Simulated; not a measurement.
## AlP, response to strain

Start from AlP in the zinc blende structure (space group F-43m, No. 216).

```
CELL_PARAMETERS angstrom
      0.00000     2.75388     2.75388
      2.75388     0.00000     2.75388
      2.75388     2.75388     0.00000
ATOMIC_POSITIONS crystal
  P  0.25000 0.25000 0.25000
  Al 0.00000 0.00000 0.00000
```

Cartesian axes are those of the cell as printed.

Strains are applied to the cell and any free atomic positions relax; under biaxial strain the out-of-plane vector relaxes too; under stress the whole cell relaxes.

Levels (PAW): PBE (420 eV, no SOC); r2SCAN (500 eV, no spin-orbit coupling).

The base cell above is that of PBE; each level relaxes its own structures.

```csv
case,"shift of the gap caused by the change, PBE","shift of the gap caused by the change, r2SCAN"
"biaxial strain −2.27 %, plane normal [001], relaxed out of plane",-0.20 eV,[?]
"biaxial strain −2.45 %, plane normal [111], relaxed out of plane",-0.23 eV,-0.23 eV
"biaxial strain −0.96 %, plane normal [111], relaxed out of plane",-0.07 eV,[?]
isotropic strain +1.41 %,+0.08 eV,[?]
uniaxial strain ε_xx = −5.34 %,-0.45 eV,[?]
uniaxial strain ε_yy = −2.10 %,-0.18 eV,-0.19 eV
"uniaxial stress, 2 GPa tension along z",-0.08 eV,[?]
"strain tensor (xx, yy, zz, yz, xz, xy) = (+0.42, −0.76, +0.18, +0.94, −1.23, +0.35) %",-0.21 eV,-0.22 eV
"strain tensor (xx, yy, zz, yz, xz, xy) = (+0.85, +0.83, −1.17, +0.52, −0.42, −1.16) %",-0.16 eV,-0.18 eV
"strain tensor (xx, yy, zz, yz, xz, xy) = (+0.51, −1.18, +3.42, +0.27, +0.52, +0.84) %",-0.19 eV,-0.21 eV
tensor shear ε_xz = +1.71 %,-0.21 eV,[?]
"strain tensor (xx, yy, zz, yz, xz, xy) = (−0.44, −2.39, −1.50, +0.66, +0.74, −2.49) %",-0.49 eV,-0.51 eV
```

Problem. Some entries are withheld; estimate them.

Solution. 
- biaxial strain −2.27 %, plane normal [001], relaxed out of plane, shift of the gap caused by the change, r2SCAN: -0.21 eV
- biaxial strain −0.96 %, plane normal [111], relaxed out of plane, shift of the gap caused by the change, r2SCAN: -0.08 eV
- isotropic strain +1.41 %, shift of the gap caused by the change, r2SCAN: +0.07 eV
- uniaxial strain ε_xx = −5.34 %, shift of the gap caused by the change, r2SCAN: -0.47 eV
- uniaxial stress, 2 GPa tension along z, shift of the gap caused by the change, r2SCAN: -0.08 eV
- tensor shear ε_xz = +1.71 %, shift of the gap caused by the change, r2SCAN: -0.22 eV

The two levels differ by at most about 0.02 eV. Near ties aside, they put the cases in the same order.

Beyond what the load breaks, stability against distortions was not tested.
